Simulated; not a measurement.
Base system: HfN in the rock salt structure (space group Fm-3m, No. 225; a = 4.548 Å; relaxed with 0.1 eV smearing). Axes: x, y, z lie along the cube axes.

Level of theory: DFT with PBE, PAW potentials and a 420 eV plane-wave cutoff, no SOC, earlier PAW set.

Strains are applied to the cell and any free atomic positions relax; under biaxial strain the out-of-plane vector relaxes too.

One change was made to it. Results:

| quantity | base | after |
|---|---|---|
| pressure (mean of the normal stresses, compression positive) | 0.0 GPa | -5.3 GPa |
| energy relative to the base (free energy F) | 0 meV/atom | +9.6 meV/atom |

Name the change that was made.
A) uniaxial strain ε_xx = +4.07 %
B) uniaxial strain ε_zz = +2.24 %
C) biaxial strain −3.57 %, plane normal [001], relaxed out of plane

B, uniaxial strain ε_zz = +2.24 %. For comparison, the energy relative to the base in the other runs: uniaxial strain ε_xx = +4.07 % gives +29 meV/atom; biaxial strain −3.57 %, plane normal [001], relaxed out of plane gives +69 meV/atom.

No phonon test of stability was made. The final runs are not spin-polarised. An odd electron count without spin: HfN.
